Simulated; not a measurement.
# A self-consistent single point of InP (R3m, 2 atoms in the cell) with the unnamed code

Computed with LDA (PW92), default PAW files made with PBE (plane waves; the unnamed code).

Input:

Unnamed-code input:
```yaml
crystal:
  lattice:
    - [0.000000, 2.926195, 2.926195]
    - [2.926195, 0.000000, 2.926195]
    - [2.926195, 2.926195, 0.000000]
  atoms:
    - { symbol: In, position: [0.004933, 0.004933, 0.004933] }
    - { symbol: P, position: [0.250000, 0.250000, 0.250000] }
basis:
  ecutwfc: 420.0
kpoints:
  mp_grid: { grid: [7, 7, 7] }
hamiltonian:
  xc: lda
  pseudopotentials: { kind: paw }
scf:
  occupations: { method: fermi_dirac, width: 0.02 }
output:
  forces: true
  eigenvalues: true
  stress: true
```

Output (repeated stretches shortened):

```
WARN dft: RAYON_NUM_THREADS=1 ignored (pool sized by the plan → 1); use --threads N
Pseudopotentials: kind: paw
Pseudopotential: In, paw, valence charge 13
Pseudopotential: P, paw, valence charge 5
Crystal: 2 atoms, lattice volume = 50.112 Å³
Basis set: ecut = 420 eV, 941 PW (Γ)
Bands: 13, of which v1, the nominal top of the filled ones, is band 9 counted from 1 (8 counted from 0)
Symmetry: 6 space group operations
Space group: R3m (ITA 160), of the structure as read, at distance tolerance 3.7e-5 Å
k-points: 44 of 343 (time reversal used)
PAW frozen core: In, regenerated for the run's functional, and the local potential with it
PAW frozen core: P, regenerated for the run's functional, and the local potential with it
Initial density: superposition of atomic densities (neutral atoms: chi_scale 0, normalization atom), corrected by the library's trained network
Initial wavefunctions: pseudopotential atomic-orbital guess
Eigensolver: davidson
Functional: x = slater, c = lda
SCF iter   1: F=—  HF=-6183.547031 eV  |F-HF|=—  |Δ(HF+E_count)|=         —  Δρ=8.09e-3  dr2=3.44e-2  ethr=1.77e-3  ⟨swp⟩=6.4  Hψ=3928  notcnv=0
all-band conjugate gradients solve this SCF's bands
preconditioner: auto → none
SCF iter   2: F=—  HF=-6183.535177 eV  |F-HF|=—  |Δ(HF+E_count)|=   1.19e-2  Δρ=2.70e-3  dr2=2.06e-3  ethr=1.91e-4  ⟨swp⟩=3.4  Hψ=1370  notcnv=0
SCF iter   3: F=—  HF=-6183.534661 eV  |F-HF|=—  |Δ(HF+E_count)|=   5.16e-4  Δρ=8.35e-4  dr2=3.63e-4  ethr=1.14e-5  ⟨swp⟩=2.1  Hψ=1132  notcnv=0
SCF iter   4: F=—  HF=-6183.534571 eV  |F-HF|=—  |Δ(HF+E_count)|=   8.98e-5  Δρ=2.76e-4  dr2=2.34e-5  ethr=2.02e-6  ⟨swp⟩=2.9  Hψ=964  notcnv=0
SCF iter   5: F=—  HF=-6183.534569 eV  |F-HF|=—  |Δ(HF+E_count)|=   2.04e-6  Δρ=2.10e-5  dr2=2.09e-7  ethr=1.30e-7  ⟨swp⟩=2.3  Hψ=777  notcnv=0
SCF iter   6: F=-6183.534569 eV  HF=-6183.534569 eV  |F-HF|=3.44e-9  |Δ(HF+E_count)|=   7.58e-9  Δρ=3.45e-6  dr2=5.53e-9  ethr=5.56e-10  ⟨swp⟩=7.0  Hψ=2991  notcnv=0
SCF 1 converged in 6 iterations: F = -6183.534569 eV  dr2 = 5.53e-9
SCF converged after 6 iterations
Free energy (F): -6183.534569 eV
Harris-Foulkes:  -6183.534569 eV  (|F-HF|=3.44e-9)
Internal energy: -6183.534569 eV  (E = F + TS)
E sigma→0 (E₀):  -6183.534569 eV
Entropy (-TS):   -0.000000 eV (-0.000 meV/atom)
Fermi energy:    7.088299 eV
--- Per-component energies (eV) ---
  E_band       = -56.157308
  E_kinetic    = 314.541441
  E_local      = -1400.314012  (includes V_loc(G=0)·N_el)
  E_nonlocal   = 405.717255
  E_hartree    = 549.272735
  E_xc         = -274.393902
  E_vxc        = -161.622269  (∫ρ·V_xc dr)
  E_paw        = -4556.359585  (= ΣΔE_a)
  E_vpaw       = -313.023664  (= ΣTr[D̂ρ^β])
  E_aug_tail   = 0.000029  (compensation charges beyond the density's cutoff)
  E_ewald      = -1222.400417
  E_core_change = 0.401888  (= ΣΔE_core)
  E_smearing   = -0.000000  (= −TS)
  E_closure    = -0.000000  (closes the sum)
  Σ components = -6183.534569   (vs F -6183.534569, Δ=0.00e0)
--- Forces (eV/Å), atoms counted from 1 ---
  atom   1  In    -0.25234619    -0.25234619    -0.25234619
  atom   2  P      0.25234436     0.25234436     0.25234436
  max |Σ_I F_I| component: 1.84e-6 eV/Å
--- Stress (GPa, compression-positive) ---
       -0.852470       0.780375       0.780375
        0.780375      -0.852470       0.780375
        0.780375       0.780375      -0.852470
  P = ⅓ Tr σ = -0.8525 GPa (-8.525 kbar)
  The stress holds the Pulay correction. Without it, at fixed plane waves, as pw.x and ABINIT print it: P = -0.8888 GPa
--- Band table (eV; the first three rows and the last of 44) ---
  k-point 0: bands = ["-7.4118", "-7.3827", "-7.3827", "-7.2333", "-7.2333", "-4.7863", "6.6849", "6.8560", "6.8560", "7.3067", "10.7223", "10.7223", "10.8366"]
  k-point 1: bands = ["-7.4198", "-7.3895", "-7.3741", "-7.2333", "-7.2327", "-4.5518", "4.9397", "6.4640", "6.6235", "8.3672", "10.9678", "11.0423", "11.2039"]
  k-point 2: bands = ["-7.4682", "-7.3736", "-7.3583", "-7.2300", "-7.2272", "-3.9141", "2.7945", "6.0282", "6.2084", "8.3332", "11.3926", "11.6399", "12.3822"]
  k-point 43: bands = ["-7.5286", "-7.3368", "-7.3261", "-7.2303", "-7.2239", "-2.8426", "0.9145", "4.6869", "5.5951", "9.1923", "11.1645", "12.0918", "13.8567"]
```

The run converged in 6 iterations.

The starting cell has typed, rounded lattice constants, without a prior relaxation at this level. Its lattice was rescaled by up to half a per cent. One atom was moved a little off its site on purpose. The unnamed code's pressure includes its estimate of the finite-basis (Pulay) stress.
